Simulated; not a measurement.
# A computed series for Sn: response to strain

Start from Sn (space group I4_1/amd, No. 141; relaxed with 0.1 eV smearing).

```
Sn
1.0
   -2.97480     2.97480     1.60677
    2.97480    -2.97480     1.60677
    2.97480     2.97480    -1.60677
Sn
2
Direct
  0.75000   0.25000   0.50000
  0.00000   0.00000   0.00000
```

Cartesian axes are those of the cell as printed.

Strains are applied to the cell and any free atomic positions relax; under biaxial strain the out-of-plane vector relaxes too; under stress the whole cell relaxes.

The values are results of Kohn–Sham DFT with the PBE functional, run with PAW and 420 eV plane waves, scalar-relativistic without spin-orbit coupling, earlier PAW set, not measurements.

Notes on the quantities. pressure: mean of the normal stresses, compression positive; energy relative to the base: free energy F.

```csv
variant,pressure,energy relative to the base,shortest interatomic distance
base,0.0 GPa,0 meV/atom,5.823 bohr
"biaxial strain −4.86 %, plane normal [001], relaxed out of plane",3.5 GPa,+44 meV/atom,5.580 bohr
"biaxial strain −1.82 %, plane normal [001], relaxed out of plane",1.1 GPa,+5.6 meV/atom,5.731 bohr
"biaxial strain −0.69 %, plane normal [001], relaxed out of plane",0.5 GPa,+0.8 meV/atom,5.787 bohr
"biaxial strain −0.45 %, plane normal [001], relaxed out of plane",0.4 GPa,+0.3 meV/atom,5.799 bohr
isotropic strain +1.24 %,-1.6 GPa,+5.5 meV/atom,5.895 bohr
uniaxial strain ε_yy = −2.88 %,1.5 GPa,+4.3 meV/atom,5.736 bohr
uniaxial strain ε_yy = −0.83 %,0.4 GPa,+0.4 meV/atom,5.796 bohr
uniaxial strain ε_zz = +2.94 %,-1.2 GPa,+5.6 meV/atom,5.835 bohr
"uniaxial stress, 2 GPa compression along z",–,+4.0 meV/atom,5.845 bohr
```

A biaxial case was relaxed in a doubled cell and then solved in the primitive one. Beyond what the load breaks, stability against distortions was not tested.
